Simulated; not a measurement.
The starting structures come from a database of crystals and need not be the phases stable at ambient conditions.

Data:

```yaml
crystal:
  lattice:
    - [3.84172, 0.00000, 0.00000]
    - [-1.92086, 3.32703, 0.00000]
    - [0.00000, 0.00000, 6.33293]
  atoms:
    - { symbol: Ga, position: [0.66667, 0.33333, 0.50005] }
    - { symbol: Ga, position: [0.33333, 0.66667, 0.00005] }
    - { symbol: P, position: [0.66667, 0.33333, 0.87395] }
    - { symbol: P, position: [0.33333, 0.66667, 0.37395] }
```

Space group of this cell: P6_3mc, wurtzite. The cell is taken as given.

The numbers are results of r2SCAN (plane waves, PAW), not measurements.

The current runs along the normal of the first two printed vectors; no spin-orbit coupling. Scaled by the factor s: both lengths across the current (ions clamped). Meshes 12×12×6 and 12×12 across the current in all rows.

```csv
s,mean pressure (GPa),slowest mid-gap decay constant κ (1/Å)
0.98,4.0,?
1.00,0.1,0.122
1.02,-3.0,0.113
```

Problem. Take the slope of the slowest mid-gap decay constant κ against ln s from the two given rows, extrapolate to s = 0.98, and say what the run there gives.

Solution. Slope = (0.113 − 0.122) / ln 1.02 = -0.454 1/Å. The line gives 0.122 + (-0.454) × ln 0.98 = 0.131 1/Å. The run gives 0.125 1/Å, 0.006 1/Å under the line, 67 % of the predicted step.
